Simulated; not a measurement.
A structure of Pt-slab on Ti-slab (a run towards one local minimum of the spacing) (facing atoms over hollows or bridges; layers strained to one cell) off equilibrium:

```xyz
8
Lattice="2.8792 0.0000 0.0000 -1.4396 2.4935 0.0000 0.0000 0.0000 33.9570" Properties=species:S:1:pos:R:3 pbc="T T T"
Ti     0.0000     1.6623     9.0000
Ti     1.4396     0.8312    11.3000
Ti     0.0000     1.6623    13.6000
Ti     1.4396     0.8312    15.9000
Pt     0.0000     0.0000    18.1500
Pt     1.4396     0.8312    20.4190
Pt     0.0000     1.6623    22.6880
Pt     0.0000     0.0000    24.9570
```

Level of theory: PBE+D3(BJ) (plane waves to 420 eV, PAW). Scalar-relativistic, without spin–orbit coupling; the runs are not spin-polarised. Its k-point mesh 18×18×1, Fermi–Dirac width 0.05 eV. A dipole correction is on.

Task: What forces act on the atoms (eV/Å, in the order given)?

Result: 
```json
[
 {"atom": "Ti1", "Fx": "0.000", "Fy": "0.000", "Fz": "0.433"},
 {"atom": "Ti2", "Fx": "0.000", "Fy": "0.000", "Fz": "-0.601"},
 {"atom": "Ti3", "Fx": "0.000", "Fy": "0.000", "Fz": "0.499"},
 {"atom": "Ti4", "Fx": "0.000", "Fy": "0.000", "Fz": "0.797"},
 {"atom": "Pt5", "Fx": "0.000", "Fy": "0.000", "Fz": "-1.026"},
 {"atom": "Pt6", "Fx": "0.000", "Fy": "0.000", "Fz": "0.422"},
 {"atom": "Pt7", "Fx": "0.000", "Fy": "0.000", "Fz": "-0.200"},
 {"atom": "Pt8", "Fx": "0.000", "Fy": "0.000", "Fz": "-0.323"}
]
```
